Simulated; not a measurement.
Subject: the formation energy of ZnNi (CsCl type, Pm-3m) from the elements. Reaction: Zn (hcp) + Ni (fcc) → ZnNi (CsCl type). Negative: the products are lower in energy. The value is per atom of the solid.

ZnNi (CsCl type, Pm-3m), 2 atoms in the cell; this is a cell from a database of computed structures that this text hasn't matched to a measured one; spin state with PBE: no moments, k-point mesh 16×16×16 on the run's own vectors.
```yaml
crystal:
  lattice:
    - [2.89147, 0.00000, 0.00000]
    - [0.00000, 2.89147, 0.00000]
    - [0.00000, 0.00000, 2.89147]
  atoms:
    - { symbol: Zn, position: [0.50000, 0.50000, 0.50000] }
    - { symbol: Ni, position: [0.00000, 0.00000, 0.00000] }
```

Zn (hcp, P6₃/mmc), 2 atoms in the cell, k-point mesh 30×30×12 on the run's own vectors. Conventional cell: a = b = 2.6474 Å, c = 5.0189 Å, α = β = 90.00°, γ = 120.00°.

Ni (fcc, Fm-3m), 1 atom in the cell; spin state with PBE: net moment 0.6 μB a cell, k-point mesh 30×30×30 on the run's own vectors. Conventional cell: a = b = c = 3.5208 Å, α = β = γ = 90.00°.

Computed with an electronic-structure code (plane waves, PAW), the program's default PAW set, cutoff 420 eV. The structures are at rest with PBE. Neutral cells; Fermi-Dirac smearing of at most 0.10 eV in the solids, energies taken to zero width. A dispersion term (D3(BJ), or D4 for r2SCAN) was computed beside these levels and is taken off wherever the name lacks it. No zero-point or thermal terms. No search over spin orders was made beyond those shown.

**Question.** What value does PBE give?

**Answer.** -0.24 eV/atom, for Zn (hcp) + Ni (fcc) → ZnNi (CsCl type).

The program is an electronic-structure code.
